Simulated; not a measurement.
## BN: point defects

Consider a 24-atom supercell of BN in the h-BN type structure (space group P6_3/mmc, No. 194; a = 2.500 Å, c = 6.412 Å; layered, stacked along the Cartesian z axis) at its relaxed geometry.

One neutral defect a cell, atoms relaxed at fixed cell.

Calculations: DFT with PBEsol-D3(BJ), PAW potentials and a 420 eV plane-wave cutoff, spin-orbit coupling left out.

| change | gap of the supercell | largest displacement of a host atom from its site in the perfect cell | pressure |
|---|---|---|---|
| perfect supercell | 4.08 eV | – | 0.0 GPa |
| N vacancy, symmetric start | zero | 0.20 Å | -7.2 GPa |
| Al on a B site | 3.06 eV | 0.50 Å | 7.6 GPa |
| H interstitial (started 1.93 Å from the nearest host atom) | zero | 0.77 Å | 1.5 GPa |

Perfect BN is non-magnetic. The cells with the N vacancy or the H interstitial hold an odd number of electrons, and their zero gaps belong to a state that lost its starting moments; an isolated defect of either kind has an unpaired electron, and its levels needn't form a metallic band. For the H interstitial, the displacement is mostly a sideways slide of a whole BN layer, not a local distortion. The cell is small, with periodic images of the defect only 4.33 Å apart in one direction, so the values are those of an ordered compound at a high defect concentration; dilute-limit values will differ. The mesh was chosen for an insulator and is coarse for the gapless case. Defects with a symmetric start kept the site's symmetry and may sit on a saddle; the others started slightly shaken. Seeded moments were not kept for N vacancy, Al on a B site and H interstitial (started 1.93 Å from the nearest host atom).
